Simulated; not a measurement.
# A computed series for ZrB2: response to strain

Take ZrB₂ (space group P6/mmm, No. 191; a = 3.171 Å, c = 3.542 Å; relaxed with 0.1 eV smearing) as the base. Axes: x lies along a and z along c of the hexagonal cell.

Strains are applied to the cell and any free atomic positions relax; under biaxial strain the out-of-plane vector relaxes too.

Calculations: PBE (plane waves to 420 eV, PAW, no spin-orbit coupling).

Candidates:
(a) biaxial strain +1.00 %, plane normal [001], relaxed out of plane
(b) biaxial strain +2.50 %, plane normal [001], relaxed out of plane
(c) biaxial strain −2.00 %, plane normal [001], relaxed out of plane
(d) biaxial strain −0.50 %, plane normal [001], relaxed out of plane
(e) biaxial strain +0.50 %, plane normal [001], relaxed out of plane

### Question
Order them by out-of-plane strain, lowest first.

### Answer
(b) biaxial strain +2.50 %, plane normal [001], relaxed out of plane (-1.36 %), (a) biaxial strain +1.00 %, plane normal [001], relaxed out of plane (-0.55 %), (e) biaxial strain +0.50 %, plane normal [001], relaxed out of plane (-0.28 %), (d) biaxial strain −0.50 %, plane normal [001], relaxed out of plane (+0.28 %), (c) biaxial strain −2.00 %, plane normal [001], relaxed out of plane (+1.14 %)

Whether these cells are dynamically stable was not tested. The final runs are not spin-polarised.

The program is a code for electronic structure.
